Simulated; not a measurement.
Consider La$_{2}$O$_{3}$ (space group P-3m1, No. 164; a = 3.9065 Å, c = 6.0394 Å).

One thing is altered: cell and atoms relaxed at a pressure of 3 GPa.

Levels (PAW, earlier PAW set): PBEsol (420 eV, no SOC); r2SCAN (500 eV, no spin-orbit coupling).

The geometry is relaxed with PBEsol.

- PBEsol smallest direct gap: 3.86 eV
- PBEsol gap character: indirect, L → K
- PBEsol band gap: 3.77 eV

Q: How does going to r2SCAN change the smallest direct gap, gap character and band gap?

A: The smallest direct gap rises by 0.48 eV to 4.34 eV; the gap character is still indirect, L → K; the band gap grows by 0.46 eV to 4.23 eV.

Single points use the geometry relaxed with PBEsol. Their cutoffs differ, which shifts pressures a little. Load acts through the strain it causes; cell and atoms are relaxed under it. No phonon test of stability was made.
